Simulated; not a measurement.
**Equilibrium volume per atom of HfGe (model structure, started from the WC type, P-6m2, No. 187, 2 atoms in the cell) at several levels of theory**

No measured value is used here. The r²SCAN relaxation ended in a different, flattened cell (a = 4.06 Å, c = 3.00 Å), while the other levels keep c longer than a (PBEsol: a = 3.10 Å, c = 4.44 Å). Its volume is thus not that of the same structure.

```csv
level (code),value (Å³/atom)
PBE,?
PBEsol,18.46
PBE-D3(BJ),18.60
r²SCAN,21.46
```

Task: Some entries are withheld; supply them.

Result: 
- PBE, value (Å³/atom): 19.21

Density-functional levels without +SOC have no spin–orbit coupling. The program's density-functional and Hartree–Fock values are scalar-relativistic unless marked +SOC, with PAW data made under PBE.

A model structure was made by putting elements into a prototype or built by hand; it is no filed structure, need not be a known phase, and can be a saddle point held by its symmetry.
